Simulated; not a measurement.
Defect migration in orthorhombic SrSnO3: Sr vacancy, charge state -2. Computed with PBE, PAW (plane waves to 420 eV).

Cell of 80 host sites held at the relaxed PBE lattice; one k-point at (0.250, 0.250, 0.250); Fermi-Dirac width 0.01 eV, spin-restricted; finite-size errors left in. No zero-point or tunnelling terms. The charge state is imposed; whether it is stable for some Fermi level was not computed. Forms of the defect that were not tried may lie lower.

Barriers: single points on a 2×2×2 k-point mesh shifted by half a step at the bands' geometries.

The step: one Sr atom jumps into the vacancy from a nearby Sr site; the atom moves 3.96 Å along (0.49, 0.00, -0.47) of the unit cell; the moving atom starts with neighbours 2 O at 2.50, O at 2.52, O at 2.62, 2 O at 2.80, 2 O at 2.93, 2 O at 3.24 Å and ends with 3 O at 2.54, O at 2.63, 2 O at 2.71, 2 O at 2.92, O at 3.29 Å.

Problem. Estimate the migration barrier of this step that PBE, PAW returns for this input.

Solution. 3.15 eV, the same both ways. At the saddle the moving atom has neighbours 2 O at 2.31, O at 2.39, O at 2.40 Å. The saddle point's order was not checked, and it lies on a symmetry element of the cell, where a band can be held.
